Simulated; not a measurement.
A periodic cell of Ti (hcp) whose third vector is tilted, so that it holds one planar fault; atoms relaxed along the normal.

```
Ti
1.0
    2.93946     0.00000     0.00000
    1.46973     5.30562     0.00000
    3.42937     2.06140    15.63444
Ti
14
Direct
  0.46692   0.05338   0.86262
  0.69545   0.31463   0.98334
  0.59891   0.76332   0.01666
  0.82744   0.02457   0.13738
  0.08257   0.48059   0.15183
  0.30899   0.74100   0.27473
  0.55512   0.19342   0.29843
  0.78574   0.45551   0.41701
  0.03229   0.90810   0.44028
  0.26207   0.16985   0.55972
  0.50862   0.62244   0.58299
  0.73924   0.88453   0.70157
  0.98537   0.33695   0.72527
  0.21179   0.59736   0.84817
```

k-points: Γ-centred 14×8×3 mesh; occupations: Fermi-Dirac, 0.10 eV; spin polarisation not allowed. No spin-orbit coupling.

By how much is the crystal slipped, and what fault energy does the program with PBE give against the unslipped cell?

On the pyramidal I {10-11} plane the upper crystal moved by 8/12 of 1/3<11-20>, a shift of (1.96, 0.00) Å; the fault energy is 413 mJ/m² at the held height of the stack.
